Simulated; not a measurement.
## LiF, thickness series

The parent structure is LiF in the rock salt structure (space group Fm-3m, No. 225; a = 3.990 Å). Axes: x, y, z lie along the cube axes.

Free-standing slabs (2 atom(s) a layer) normal to the z axis with 15 Å of vacuum; in-plane cell held at bulk.

Method: r2SCAN, spin-orbit coupling left out.

Notes on the quantities. band gap and smallest direct gap: in the slabs the lowest empty level at Γ is a nearly free-electron state that spreads into the vacuum, not LiF's own conduction band. The slabs' gaps therefore don't tend to the bulk's with thickness, and they depend somewhat on the vacuum's width. excess energy per area of both faces: slab less bulk energy over the cell's area: twice a surface energy.

| change | excess energy per area of both faces | gap character | smallest direct gap | band gap |
|---|---|---|---|---|
| base | – | – | 10.33 eV | 10.33 eV |
| 1 layer | – | indirect, X → Γ | 7.30 eV | 7.01 eV |
| 2 layers | 0.86 J/m² | indirect, Γ–X (71 % along) → Γ | 7.75 eV | [?] |
| 3 layers | 0.87 J/m² | indirect, X → Γ | 7.77 eV | 7.69 eV |
| 4 layers | 0.87 J/m² | indirect, X → Γ | 7.80 eV | 7.72 eV |
| 5 layers | 0.87 J/m² | indirect, X → Γ | 7.81 eV | 7.71 eV |
| 6 layers | 0.87 J/m² | indirect, X → Γ | 7.81 eV | 7.72 eV |
| 7 layers | 0.87 J/m² | indirect, X → Γ | [?] | 7.72 eV |

Task: What belongs in the blanks?

Result: 
- 2 layers, band gap: 7.67 eV
- 7 layers, smallest direct gap: 7.82 eV

The excess energy carries the mismatch between the slab's and the bulk's meshes. No phonon test of stability was made. k-point labels follow each cell's own Brillouin zone.
